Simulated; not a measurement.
CaC2 (C2/m, No. 12; cell taken from a computed entry) was calculated with PBE-D4 (plane waves, PAW).

Run with plane-wave cutoff 500 eV, scalar-relativistic PAW data made under PBE.

Computed at the level's own relaxed cell.

Task: What does this level give for the equilibrium volume per atom?

Result: 
- equilibrium volume per atom = 15.94 Å³/atom

Note: the relaxation could not lower the start's symmetry, so the cell can be a saddle point above a distorted one.

Computed values are for the static lattice.

It cost about 110 core-seconds (a rough figure) of CPU time.
